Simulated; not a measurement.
Consider this model of molten In$_{9}$Ga$_{9}$Zn$_{9}$O$_{36}$H$_{2}$. The frame is taken from the liquid, at a set temperature of 2300 K (mean kinetic temperature of the stretch 2399 K), run with the CHGNet potential and a short-range wall. O atoms were pushed apart under 1.9 Å during the dynamics, to hinder bonds among them. The volume is set by the preparation, not predicted. It is a model cell: composition and starting density were chosen by hand, and all elements were melted together. Formal charges leave 2 electrons over. The stretch lasted under a few ps.

```xyz
65
Lattice="9.3030 0.0000 0.0000 0.0000 9.3030 0.0000 0.0000 0.0000 9.3030" Properties=species:S:1:pos:R:3 pbc="T T T"
In     8.7370     6.1408     2.7423
In     5.4018     4.8853     3.6788
In     6.3584     3.4434     6.7049
In     1.0198     7.4740     6.7815
In     0.5653     0.7563     5.1420
In     6.9164     5.8236     0.1318
In     0.6746     2.5582     2.1772
In     4.6302     8.9234     8.0366
In     4.4848     1.3950     2.5961
Ga     4.0699     4.2258     9.0698
Ga     0.1152     2.1879     8.1631
Ga     4.0340     1.4523     5.2954
Ga     6.4258     8.4096     4.1576
Ga     2.1534     8.9136     2.0414
Ga     2.0243     3.9423     6.1236
Ga     4.1139     6.5494     6.9552
Ga     0.7473     5.1036     8.5915
Ga     6.2418     2.2694     0.0504
Zn     7.3967     6.5480     6.3027
Zn     3.1531     6.4946     1.1482
Zn     3.5274     7.3105     3.7763
Zn     2.4648     4.8831     3.8609
Zn     7.7468     0.3205     1.9264
Zn     7.3583     1.8468     3.9089
Zn     9.0107     8.3332     8.7391
Zn     8.9514     4.3829     5.2407
Zn     7.2121     0.9393     7.1513
O      5.6069     2.3852     4.2749
O      3.9465     5.4653     2.5728
O      7.9334     1.3786     9.1152
O      6.7644     3.9260     8.9318
O      3.2353     8.0963     6.8001
O      6.6751     5.5700     2.3914
O      6.5856     1.6183     1.9792
O      1.6872     6.6685     8.4381
O      8.4683     7.3553     4.3998
O      6.9180     0.4703     5.3364
O      7.0637     4.6355     5.1814
O      4.7221     6.0263     9.0199
O      5.1231     6.7489     5.2203
O      3.7750     8.2797     2.0889
O      0.0104     5.4250     6.8465
O      4.5376     4.3530     7.3421
O      4.7294     0.2272     4.2161
O      2.4015     1.6985     2.7022
O      4.3463     0.5701     0.5363
O      1.3455     7.2040     2.1057
O      2.0861     8.8930     4.0030
O      8.7256     5.7879     0.3783
O      0.6162     0.1329     0.8961
O      9.1514     2.5433     5.9130
O      3.0822     3.4097     4.7316
O      0.2277     4.2260     3.4042
O      5.3653     1.6219     7.2444
O      8.8303     0.9684     3.2082
O      0.0722     9.2507     6.8880
O      6.3019     7.9642     2.1250
O      1.9125     3.4870     8.0675
O      7.0966     7.6216     7.9005
O      2.1412     5.9015     5.4145
O      2.4180     1.1270     6.1996
O      4.5312     2.9998     1.0893
O      0.2358     3.3797     0.3035
H      5.3236     8.1156     1.8138
H      2.4096     0.3518     4.4608
```

Computed with PBE, scalar-relativistic without spin-orbit coupling (plane waves to 420 eV, PAW). Sampling: the zone centre alone; Fermi-Dirac width 0.1 eV; no spin polarisation.

Task: What static pressure (without the ions' kinetic part) does the frame have on this sampling and cutoff?

Result: 6.57 GPa

Task: Give the forces on the atoms.

Result: 
```csv
atom,Fx,Fy,Fz
In1,0.71,0.21,-1.26
In2,2.13,-2.40,2.85
In3,-1.20,1.26,-0.35
In4,1.98,-1.80,-3.87
In5,-0.03,0.13,-1.98
In6,-5.86,2.12,1.02
In7,-0.24,-0.10,-1.22
In8,0.04,2.18,2.43
In9,0.45,1.32,-3.66
Ga10,-0.13,-1.59,1.18
Ga11,1.34,0.44,0.61
Ga12,-0.35,2.28,2.32
Ga13,-0.24,-1.13,0.28
Ga14,-4.43,2.20,-0.97
Ga15,1.09,-0.68,2.55
Ga16,0.80,-3.79,-1.01
Ga17,-0.34,-1.79,0.90
Ga18,-1.96,-1.39,4.01
Zn19,0.26,0.04,-1.31
Zn20,-0.62,0.98,-0.57
Zn21,0.22,0.57,1.20
Zn22,-0.83,1.03,-3.24
Zn23,1.22,-4.21,-3.20
Zn24,-1.25,1.18,0.83
Zn25,-0.55,0.71,2.47
Zn26,0.25,-0.11,-0.41
Zn27,1.09,-2.18,-0.37
O28,-1.47,3.88,0.97
O29,-3.49,0.46,-0.08
O30,-0.83,-1.02,-2.69
O31,-0.05,-1.49,-2.72
O32,-0.16,0.37,0.03
O33,2.77,-0.11,-1.94
O34,-2.36,2.63,-0.94
O35,1.79,-0.52,2.32
O36,-1.86,0.51,1.40
O37,1.58,-1.09,0.21
O38,-0.78,0.87,0.96
O39,-0.94,1.97,0.64
O40,0.25,-0.02,-0.36
O41,1.81,-2.29,0.03
O42,-1.24,0.23,-0.10
O43,-0.59,0.55,-3.11
O44,-0.30,-3.93,-0.10
O45,0.25,-0.91,-0.37
O46,1.19,-0.07,-2.69
O47,0.16,-2.38,0.31
O48,-1.81,-2.49,0.51
O49,4.35,1.72,1.74
O50,-0.13,-0.02,-0.80
O51,-0.43,0.59,1.98
O52,0.82,-1.61,1.21
O53,0.96,0.59,-0.10
O54,-0.19,-0.13,0.52
O55,2.89,1.37,2.29
O56,-1.21,0.03,2.37
O57,0.77,1.52,1.07
O58,0.71,1.43,-2.78
O59,0.00,-0.07,0.25
O60,0.37,0.32,1.50
O61,1.00,0.94,-0.87
O62,0.36,1.76,-1.71
O63,-0.37,-0.18,0.97
H64,0.77,0.38,0.56
H65,1.87,0.77,0.29
```
(forces in eV/Å)
